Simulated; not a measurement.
Start from ZnCu in the CsCl type structure (space group Pm-3m, No. 221; a = 2.908 Å; relaxed with 0.1 eV smearing). Axes: x, y, z lie along the cube axes.

The values are results of PBEsol, PAW, 420 eV (no spin-orbit coupling), not measurements.

Perturbation: the cell is stretched by 2.00 % along z with no lateral relaxation; the atoms relax in the strained cell.

Q: Predict the stress tensor and what it implies for the stiffness.

A: Stress of the strained cell less that of the base (GPa, compression positive):
```
   -2.6     0.0     0.0
    0.0    -2.6     0.0
    0.0     0.0    -2.5
```

Then −Δσ_ii/ε with ε = 0.0200 gives secant stiffness values (nonlinear terms included at this strain): C33 ≈ 127 GPa, C13 ≈ 130 GPa and C23 ≈ 130 GPa.

The off-diagonal value is slightly above the diagonal one, so the crystal has next to no resistance to tetragonal shear at this strain. That alone doesn't show the base to be unstable: the Born criterion C11 > C12 is for the linear constants at zero strain, and nonlinear terms can reverse so small a difference. Smaller strains of both signs would settle it.

No phonon test of stability was made. The final runs are not spin-polarised.
